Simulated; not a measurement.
## Parameter sweep on KFe2Se2 (I4/mmm, 5 atoms in the cell)

```
K(FeSe)2
1.0
   -1.87078     1.87078     7.37050
    1.87078    -1.87078     7.37050
    1.87078     1.87078    -7.37050
K Fe Se
1 2 2
Direct
  0.00000   0.00000   0.00000
  0.75000   0.25000   0.50000
  0.25000   0.75000   0.50000
  0.64118   0.64118   0.00000
  0.35882   0.35882   0.00000
```
Moments meant for the start (each program seeds them in its own way; μB, in the order of the atoms K Fe Fe Se Se): 0.0 4.0 4.0 0.0 0.0.

Base run A: the program with PBEsol, PAW files made with PBE, self-consistent single point.

Its settings: kpoints.mp_grid.grid = 7 7 7; hamiltonian.xc = pbesol; hamiltonian.pseudopotentials = {kind: paw} (the program's default PAW files); magnetization.spin_polarized = true; scf.occupations.method = cold; scf.occupations.width = 0.1 eV.

The starting cell comes from a database of computed structures (which also holds hypothetical and non-ambient phases and stackings), without a prior relaxation at this level. Its lattice was rescaled by a random factor within 2.5 % of one. All runs are ferromagnetic, as set at the start; antiferromagnetic orders, which are expected to lie lower in this compound, were not tried. The program's pressure includes its estimate of the finite-basis (Pulay) stress.

ΔF is the free energy per atom less that of run A. The supercells repeat the same crystal with the same magnetic order, so with converged k-points all rows would agree. The changes in force, pressure and energy come from the rounded-up meshes, which sample the doubled direction differently and lower the symmetry; they are not an effect of cell size.

```csv
run,change,ΔF (meV/atom),pressure (GPa),largest force (eV/Å),size of the net moment (μB/atom),k-points,valence electrons
A,base,0.00,-1.94,0.018,1.20,40,73
B,"2 x 1 x 1 supercell, mesh divided and rounded up; kpoints.mp_grid.grid: 7 7 7 → 4 7 7",0.27,-2.12,0.070,1.18,99,146
C,"1 x 2 x 1 supercell, mesh divided and rounded up; kpoints.mp_grid.grid: 7 7 7 → 7 4 7",0.27,-2.12,0.070,1.18,99,146
D,"1 x 1 x 2 supercell, mesh divided and rounded up; kpoints.mp_grid.grid: 7 7 7 → 7 7 4",-0.95,-2.09,0.065,1.19,60,146
```

Run D against A: The free energy is nearly the same (within 1 meV/atom), the pressure goes from -1.94 to -2.09 GPa, the largest force goes from 0.018 to 0.065 eV/Å and the size of the net moment hardly changes (1.20 to 1.19 μB/atom).

Run C against A: The free energy is nearly the same (within 1 meV/atom), the pressure goes from -1.94 to -2.12 GPa, the largest force goes from 0.018 to 0.070 eV/Å and the size of the net moment hardly changes (1.20 to 1.18 μB/atom).

Run B against A: The free energy hardly moves (within 1 meV/atom), the pressure goes from -1.94 to -2.12 GPa, the largest force goes from 0.018 to 0.070 eV/Å and the size of the net moment moves little (1.20 to 1.18 μB/atom).

Left out of this page: 1 run of the series failed or unconverged.

Keys are those of the program.
